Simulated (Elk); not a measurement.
**Convergence tests of two settings on LuHg (P4mm, 2 atoms in the cell)**

```xyz
2
Lattice="3.6281 0.0000 0.0000 0.0000 3.6281 0.0000 0.0000 0.0000 3.6281" Properties=species:S:1:pos:R:3 pbc="T T T"
Lu     1.8140     1.8140     1.8640
Hg     0.0000     0.0000     0.0000
```

Base method: LDA (PW92), all-electron FP-LAPW, Elk's shipped species files, APW+lo basis with extra local orbitals run with Elk.

Base settings: xctype = 3; rgkmax = 7.5; stype = 3; swidth = 0.00367493 Ha; ngridk = 3 3 3; tforce = true; gmaxvr = 18 1/bohr; lmaxapw = 10; lmaxo = 8; nxlo = 2.

**The basis cutoff**

The second cell is the first with its lattice scaled by 0.98.

The mesh stays at the base's, so the ladder's end is converged at best in this setting alone.

Only quantities that move along the ladder and can be compared are tabulated.

```csv
rgkmax,free energy less the last step's (meV/atom),energy of the compressed cell less the first (meV/atom)
4.44,4851.90,-129.33
5.03,2826.90,107.81
7.5,119.48,-35.71
8.71,0.00,-12.30
```

Coarsest rgkmax that holds the free energy within 5 meV/atom: not settled: the last two steps still differ by 120 meV/atom, over half the tolerance, so the ladder does not show it.

Coarsest rgkmax that holds the energy of the compressed cell less the first within 2 meV/atom: not settled: the last two steps still differ by 23 meV/atom, over half the tolerance, so the ladder does not show it.

**The setting gmaxvr**

The mesh stays at the base's, so the ladder's end is converged at best in this setting alone.

Only quantities that move along the ladder and can be compared are tabulated.

| gmaxvr | free energy less the last step's (meV/atom) |
|---|---|
| 8 1/bohr | -3.11 |
| 12 1/bohr | -2.37 |
| 18 1/bohr | -1.19 |
| 24 1/bohr | 0.00 |

Coarsest gmaxvr that holds the free energy within 2 meV/atom: not settled: the last two steps still differ by 1.2 meV/atom, over half the tolerance, so the ladder does not show it.

On the base run: the starting cell comes from a database of computed structures (which also holds hypothetical and non-ambient phases and stackings), without a prior relaxation at this level. Its lattice was rescaled by up to half a per cent. One atom was moved a little off its site on purpose. Values depend on the basis (sphere radii, cutoffs, local orbitals), which need not be converged. Without a gap this mesh is coarse (it stands for a supercell whose shortest vector is 11 Å).
